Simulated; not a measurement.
Consider Nb in the bcc (W type) structure (space group Im-3m, No. 229; relaxed with 0.1 eV smearing).

```
CELL_PARAMETERS angstrom
     -1.65223     1.65223     1.65223
      1.65223    -1.65223     1.65223
      1.65223     1.65223    -1.65223
ATOMIC_POSITIONS crystal
  Nb 0.00000 0.00000 0.00000
```

Cartesian axes are those of the cell as printed.

Level of theory: r2SCAN, PAW, cutoff 500 eV, scalar-relativistic without spin-orbit coupling.

Strains are applied to the cell and any free atomic positions relax.

One change was made to it. Results:

```csv
quantity,base,after
energy relative to the base (free energy F),0 meV/atom,+8.5 meV/atom
shortest interatomic distance,2.862 Å,2.886 Å
```

Question: What was done to the base?
(A) uniaxial strain ε_zz = +2.00 %
(B) uniaxial strain ε_zz = +1.00 %
(C) uniaxial strain ε_zz = +2.50 %
(D) uniaxial strain ε_zz = +3.00 %

Answer: C, uniaxial strain ε_zz = +2.50 %. For comparison, the energy relative to the base in the other runs: uniaxial strain ε_zz = +2.00 % gives +5.5 meV/atom; uniaxial strain ε_zz = +1.00 % gives +1.4 meV/atom; uniaxial strain ε_zz = +3.00 % gives +12 meV/atom.

Stability against distortions was not tested. The final runs are not spin-polarised.
